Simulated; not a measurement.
Band offsets of HgTe less CdTe at a (001) junction, both in the zinc blende type on the lattice of InSb strained by +2 %, plain interfaces, from a 6/6 superlattice relaxed at PBE. Every level ran on that geometry; hybrids on coarser meshes.

Levels used, each named beside its values: PBE (plane waves to 420 eV, PAW); HSE06 (plane waves to 420 eV, PAW); HSE06 with spin-orbit coupling (plane waves to 420 eV, PAW). Geometries and values that name no level are of the first. Values not marked SOC have no spin–orbit coupling. Its k-point mesh 7×7×1, Fermi–Dirac width 0.01 eV. HSE06 ran on meshes of its own (4×4×3, 4×4×1); its edges and gaps are taken over the mesh and over extra points off it, mostly where PBE has its edges.

```json
[
 {"level": "HSE06", "valence offset (eV)": "+0.47", "conduction offset (eV)": "–", "alignment": "–"},
 {"level": "HSE06+SOC", "valence offset (eV)": "+0.47", "conduction offset (eV)": "-0.47", "alignment": "type I"}
]
```

Why is there no PBE row?

PBE closes the gap, or all but closes it, in a layer or in the superlattice, so band counts don't tell its edges and its line-up can't be trusted.
